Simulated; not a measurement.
A run: ZrN; r2SCAN, PAW, 500 eV (scalar-relativistic without spin-orbit coupling), earlier PAW set.

Input:

Input:
```yaml
crystal:
  lattice:
    - [0, 2.2932461249, 2.2932461249]
    - [2.2932461249, 0, 2.2932461249]
    - [2.2932461249, 2.2932461249, 0]
  atoms:
    - { symbol: N, position: [0, 0, 0] }
    - { symbol: Zr, position: [0.5, 0.5, 0.5] }
basis: { ecutwfc: 500, ecutrho_ratio: 4, xc_grid: 4, fft_grid_basis: typed }
kpoints: { mp_grid: { grid: [17, 17, 17] } }
hamiltonian:
  xc: r2scan
  dispersion: none
  pseudopotentials: { paw: { folder: ./paw }, kind: paw }
scf: { occupations: { method: fermi_dirac, width: 0.05 }, convergence: { dr2_threshold: 0.0000000002 } }
output: { forces: true, stress: true }
```

Output (explanatory and most iteration lines left out):

```
Pseudopotential: N, paw, valence charge 5
Pseudopotential: Zr, paw, valence charge 12
Crystal: 2 atoms, lattice volume = 24.120 Å³
Basis set: ecut = 500 eV, 609 PW (Γ), exchange–correlation on 96×96×96 points (64 copies of the dense FFT grid, shifted against one another)
Bands: 13, of which v1, the nominal top of the filled ones, is band 9 counted from 1 (8 counted from 0)
Symmetry: 48 space group operations
Space group: Fm-3m (ITA 225), of the structure as read, at distance tolerance 2.9e-5 Å
k-points: 165 of 4913
Functional: x = r2scan, c = r2scan; τ floored in thin density (d = 2e-4 eV/Å³)
SCF iter   1: F=—  HF=-4583.643053 eV  |F-HF|=—  |Δ(HF+E_count)|=         —  Δρ=4.98e-2  dr2=7.38e-1  dr2_τ=1.87e-1  ethr=3.10e-3  ⟨swp⟩=5.2  Hψ=10889  notcnv=0
SCF iter   2: F=—  HF=-4583.703925 eV  |F-HF|=—  |Δ(HF+E_count)|=   6.09e-2  Δρ=2.86e-2  dr2=1.28e-1  dr2_τ=2.11e-2  ethr=3.10e-3  ⟨swp⟩=2.4  Hψ=4522  notcnv=0  defer=22
SCF 1 converged in 9 iterations: F = -4583.748818 eV  dr2 = 7.77e-13
SCF converged after 9 iterations
Free energy (F): -4583.748818 eV
Internal energy: -4583.742945 eV  (E = F + TS)
E sigma→0 (E₀):  -4583.745882 eV
Entropy (-TS):   -0.005873 eV (-2.937 meV/atom)
Fermi energy:    17.858571 eV
--- Forces (eV/Å), atoms counted from 1 ---
  atom   1  N     -0.00000000     0.00000000     0.00000000
  atom   2  Zr     0.00000000    -0.00000000    -0.00000000
--- Stress (GPa, compression-positive) ---
       -0.000222       0.000000      -0.000000
        0.000000      -0.000222      -0.000000
        0.000000       0.000000      -0.000222
  P = ⅓ Tr σ = -0.0002 GPa (-0.002 kbar)
```

Whether these cells are dynamically stable was not tested. The final runs are not spin-polarised. An odd electron count without spin: ZrN. The cell is ZrN in the rock salt structure (space group Fm-3m, No. 225).
